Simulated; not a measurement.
The reference is Mg2Ge in the anti-fluorite structure (space group Fm-3m, No. 225; a = 6.4212 Å).

It is then changed as follows: a hydrostatic pressure of 5 GPa.

Levels (PAW): PBE (420 eV, no SOC); HSE06 (420 eV, spin-orbit coupling left out); PBE+SOC (420 eV, spin-orbit coupling included).

At the geometry relaxed with PBE, these levels gave the following band gaps, in shuffled order: (a) zero, (b) 0.09 eV, (c) 0.47 eV.

**Question.** Match each gap to its level.

**Answer.** (a) PBE+SOC; (b) PBE; (c) HSE06.

Single points use the geometry relaxed with PBE. HSE06 was sampled on its mesh, a few special points and the semilocal edge points, so its gap is an upper bound. Differences between runs with and without spin-orbit coupling are approximate. Load acts through the strain it causes; cell and atoms are relaxed under it. Whether these cells are dynamically stable was not tested. No other phases were tried under pressure. Gaps under 0.05 eV, about the width of the smearing, are given as zero. The zero or small gap of Mg2Ge can change with the level of theory.
